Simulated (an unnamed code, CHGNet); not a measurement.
For Hg (R-3m, No. 166, 1 atoms in the cell), the machine-learned potential CHGNet 0.3.0 (trained on PBE and PBE+U data) gives:

```
Item                  Value
------------------  -------
lattice constant a  4.931 Å
c axis length       4.395 Å
```

Q: What does HSE06 (plane waves, PAW; the unnamed code) give for the same quantities?

A: 
- lattice constant a: 3.676 Å (falls by 25 %)
- lattice parameter c: 6.783 Å (grows by 54 %)

Changes are worked out from the printed values.

Unless a cell is named, each level is at its own relaxed cell (CHGNet 0.3.0 30.85, HSE06 26.46 Å³/atom).

Levels without +SOC leave out spin–orbit coupling, which shifts energies and cells of such heavy elements.

Caveats: both levels started from alpha-mercury, whose c axis is much longer than a, but CHGNet 0.3.0 left that structure for another rhombohedral packing with c shorter than a, so the changes compare two different structures; its cell also moved over 20 % in volume from the start; the relaxation could not lower the start's symmetry, so the cell can be a saddle point above a distorted one (CHGNet 0.3.0, HSE06). The unnamed code's density-functional and Hartree–Fock values are scalar-relativistic unless marked +SOC, with PAW data made under PBE.
